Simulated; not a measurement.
A geometry from early in the relaxation of the (110) surface of rutile TiO2 in its 1x1 cell (cut with top plane O, bottom plane O), outermost plane spacing 1.28 Å in the ideal cut.

Host crystal: rutile TiO2, with a band gap (PBE, scalar-relativistic without spin-orbit coupling).

```
CELL_PARAMETERS angstrom
      2.96382     0.00000     0.00000
      0.00000     6.56689     0.00000
      0.00000     0.00000    35.00000
ATOMIC_POSITIONS crystal
  O  0.00000 0.00000 0.22891
  O  0.50000 0.69487 0.26547
  O  0.50000 0.30513 0.26547
  Ti 0.00000 0.50000 0.26547
  Ti 0.50000 0.00000 0.26547
  O  0.00000 0.00000 0.30203
  O  0.00000 0.50000 0.32272
  O  0.50000 0.19487 0.35928
  O  0.50000 0.80513 0.35928
  Ti 0.00000 0.00000 0.35928
  Ti 0.50000 0.50000 0.35928
  O  0.00000 0.50000 0.39584
  O  0.00000 0.00000 0.41653
  O  0.50000 0.69487 0.45309
  O  0.50000 0.30513 0.45309
  Ti 0.00000 0.50000 0.45309
  Ti 0.50000 0.00000 0.45309
  O  0.00000 0.00000 0.48966
  O  0.00000 0.50000 0.51034
  O  0.50000 0.19487 0.54691
  O  0.50000 0.80513 0.54691
  Ti 0.00000 0.00000 0.54691
  Ti 0.50000 0.50000 0.54691
  O  0.00000 0.50000 0.58347
  O  0.00000 0.00000 0.60416
  O  0.50000 0.69487 0.64072
  O  0.50000 0.30513 0.64072
  Ti 0.00000 0.50000 0.64072
  Ti 0.50000 0.00000 0.64072
  O  0.00000 0.00000 0.67728
  O  0.00000 0.50000 0.69797
  O  0.50000 0.19487 0.73453
  O  0.50000 0.80513 0.73453
  Ti 0.00000 0.00000 0.73453
  Ti 0.50000 0.50000 0.73453
  O  0.00000 0.50000 0.77109
```

Set-up: 36 atoms, O24Ti12, 19.0 Å thick at the start; mesh 9x4x1; 0.025 eV smearing; dipole correction on; one frame; symmetry of the start imposed; no spin, no spin-orbit, no U.

Problem. Which of the free atoms feel forces over three tenths of the largest in PBE run with an electronic-structure code, and what are they?

Solution. 

| atom | Fx (eV/Å) | Fy | Fz |
|---|---|---|---|
| Ti5 | 0.00 | 0.00 | -3.46 |
| Ti35 | 0.00 | 0.00 | 3.46 |
| Ti4 | 0.00 | 0.00 | 2.90 |
| Ti34 | 0.00 | 0.00 | -2.90 |
| O1 | 0.00 | 0.00 | 2.06 |
| O36 | 0.00 | 0.00 | -2.06 |
| O2 | 0.00 | -1.75 | -0.82 |
| O3 | 0.00 | 1.75 | -0.82 |
| O32 | 0.00 | -1.75 | 0.82 |
| O33 | 0.00 | 1.75 | 0.82 |
| O6 | 0.00 | 0.00 | 1.69 |
| O31 | 0.00 | 0.00 | -1.69 |
| O7 | 0.00 | 0.00 | -1.34 |
| O30 | 0.00 | 0.00 | 1.34 |
